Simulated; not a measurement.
Structure of 3C silicon carbide, Ge interstitial (periodic cell): The frame is taken from a snapshot of dynamics held at 150 K (mean kinetic temperature of the stretch 155 K), run with the CHGNet potential and a short-range wall. The name is that of the starting crystal, which the dynamics can distort; the cell is held at a set size, which can lie a per cent or two off the relaxed lattice, and any defect was built in by hand and is neutral. The stretch lasted under a few ps.

```xyz
65
Lattice="8.8141 0.0000 0.0000 0.0000 8.8141 0.0000 0.0000 0.0000 8.8141" Properties=species:S:1:pos:R:3 pbc="T T T"
Si     0.0530     0.0060     0.0043
C      1.0555     1.1319     3.2908
Si     8.8059     2.2069     2.1793
C      1.0789     3.2826     1.0951
Si     2.1644     0.0594     2.1609
C      3.3582     1.0927     1.1193
Si     2.2472     2.2873     0.0272
C      3.3138     3.3059     3.2232
Si     8.6823     0.0012     4.3947
C      1.2035     1.0528     7.8104
Si     0.1803     2.0630     6.8056
C      1.1238     3.3562     5.5096
Si     2.2934     0.0159     6.5827
C      3.4048     1.1824     5.5293
Si     2.2754     2.2260     4.3523
C      3.2977     3.4204     7.7153
Si     0.0297     4.4320     8.8069
C      1.1858     5.5357     3.2017
Si     8.7699     6.5933     2.1695
C      1.0811     7.6315     1.0982
Si     2.2258     4.4147     2.1396
C      3.2980     5.5788     1.1193
Si     2.1599     6.6263     0.0745
C      3.3143     7.7687     3.3367
Si     0.1700     4.5975     4.3055
C      1.0922     5.5672     7.7538
Si     0.0661     6.6815     6.6125
C      1.1081     7.8274     5.4544
Si     2.1788     4.4771     6.6584
C      3.2545     5.5041     5.4535
Si     2.2336     6.6465     4.3895
C      3.2513     7.7099     7.7286
Si     4.4695     8.7988     8.7838
C      5.4042     0.9086     3.2102
Si     4.4632     2.2052     2.1624
C      5.5857     3.2234     1.1098
Si     6.6491     8.6683     2.1245
C      7.7973     1.0633     1.1034
Si     6.6129     2.0551     8.7948
C      7.7285     3.2684     3.3374
Si     4.3875     8.7540     4.4389
C      5.5012     1.0367     7.6880
Si     4.3914     2.1913     6.7118
C      5.5489     3.3016     5.5411
Si     6.5953     8.7472     6.6481
C      7.6710     1.1212     5.4722
Si     6.4588     2.0234     4.2294
C      7.7268     3.3169     7.7246
Si     4.3339     4.3725     0.0718
C      5.4919     5.4910     3.3252
Si     4.3710     6.5818     2.2540
C      5.4444     7.5976     1.0678
Si     6.5928     4.4677     2.1971
C      7.6903     5.4704     1.0734
Si     6.6033     6.6214     0.0262
C      7.7057     7.6464     3.3318
Si     4.3631     4.3863     4.3866
C      5.3818     5.6029     7.7991
Si     4.2653     6.6334     6.5894
C      5.5656     7.5371     5.5460
Si     6.4649     4.5522     6.8937
C      7.8081     5.5006     5.5539
Si     6.6713     6.5263     4.4851
C      7.7480     7.6720     7.7760
Ge     7.5987     3.3290     5.4837
```

These are PBE, scalar-relativistic without spin-orbit coupling (plane waves to 420 eV, PAW) values and carry that method's errors. Sampling: a 2×2×2 Γ-centred mesh; Fermi-Dirac width 0.02 eV; no spin polarisation.

**Question.** What static pressure (without the ions' kinetic part) does the frame have on this sampling and cutoff?

**Answer.** 1.66 GPa

**Question.** Give the forces on the atoms.

**Answer.** 
| atom | Fx | Fy | Fz |
|---|---|---|---|
| Si1 | -0.10 | -1.34 | 0.52 |
| C2 | 0.49 | -0.40 | 0.25 |
| Si3 | 0.33 | -0.05 | 0.79 |
| C4 | 0.38 | 1.04 | -0.13 |
| Si5 | 0.36 | -0.97 | 0.89 |
| C6 | -0.43 | 0.56 | -1.24 |
| Si7 | 0.29 | -1.34 | 0.29 |
| C8 | 0.51 | -0.01 | 0.50 |
| Si9 | 2.39 | 0.56 | -0.52 |
| C10 | 1.12 | -0.39 | -0.08 |
| Si11 | -0.77 | 1.18 | -1.74 |
| C12 | 1.04 | -0.73 | 0.19 |
| Si13 | -0.94 | 0.32 | 0.10 |
| C14 | -1.06 | -1.12 | -0.43 |
| Si15 | -1.32 | -0.22 | 0.62 |
| C16 | -0.11 | -1.78 | 0.15 |
| Si17 | -0.48 | -0.37 | 0.17 |
| C18 | -0.06 | 1.22 | -0.04 |
| Si19 | 0.63 | -0.16 | 0.27 |
| C20 | -0.29 | 2.21 | 0.82 |
| Si21 | -0.10 | -0.27 | 0.19 |
| C22 | -0.18 | -1.53 | 0.05 |
| Si23 | 1.00 | -0.18 | -1.43 |
| C24 | -0.90 | -0.90 | -0.90 |
| Si25 | 0.67 | -0.88 | -0.11 |
| C26 | 0.41 | -0.35 | -0.35 |
| Si27 | -0.11 | -0.18 | 0.22 |
| C28 | 0.00 | -1.15 | 0.67 |
| Si29 | -0.21 | -0.15 | -1.08 |
| C30 | 0.20 | -0.02 | 0.90 |
| Si31 | -0.75 | 0.57 | -0.46 |
| C32 | 0.48 | 0.32 | -0.04 |
| Si33 | -1.91 | -0.83 | 1.01 |
| C34 | 1.37 | 1.14 | -0.05 |
| Si35 | -0.88 | -0.95 | 0.45 |
| C36 | -0.68 | 1.01 | -0.58 |
| Si37 | -0.87 | 0.74 | 0.62 |
| C38 | -1.51 | -0.42 | -0.15 |
| Si39 | 0.80 | 1.81 | 0.46 |
| C40 | -0.67 | 1.14 | -1.44 |
| Si41 | 0.96 | -0.07 | 0.44 |
| C42 | 0.33 | 0.43 | 0.33 |
| Si43 | 0.76 | 1.18 | -1.03 |
| C44 | -2.00 | 0.07 | 0.01 |
| Si45 | 0.60 | -0.30 | -0.96 |
| C46 | -0.35 | -1.17 | 1.32 |
| Si47 | -1.44 | -1.84 | -1.51 |
| C48 | -0.27 | -0.89 | 1.02 |
| Si49 | 1.63 | 1.14 | 0.24 |
| C50 | 0.28 | 0.02 | 0.20 |
| Si51 | 0.32 | 0.90 | 0.11 |
| C52 | 1.07 | 1.44 | 0.63 |
| Si53 | 0.25 | -1.73 | 0.32 |
| C54 | 0.19 | 0.58 | 0.36 |
| Si55 | -0.08 | -0.62 | -0.29 |
| C56 | -0.36 | -0.19 | -0.49 |
| Si57 | 0.66 | 0.09 | 0.20 |
| C58 | -0.53 | -0.20 | 0.43 |
| Si59 | 1.47 | -0.72 | 0.39 |
| C60 | -1.31 | 2.43 | 0.25 |
| Si61 | -0.32 | 0.53 | -0.05 |
| C62 | -0.61 | 0.72 | 0.07 |
| Si63 | -0.84 | 0.07 | -1.28 |
| C64 | -0.33 | 1.12 | -0.86 |
| Ge65 | 1.80 | -0.13 | 0.77 |
(forces in eV/Å)
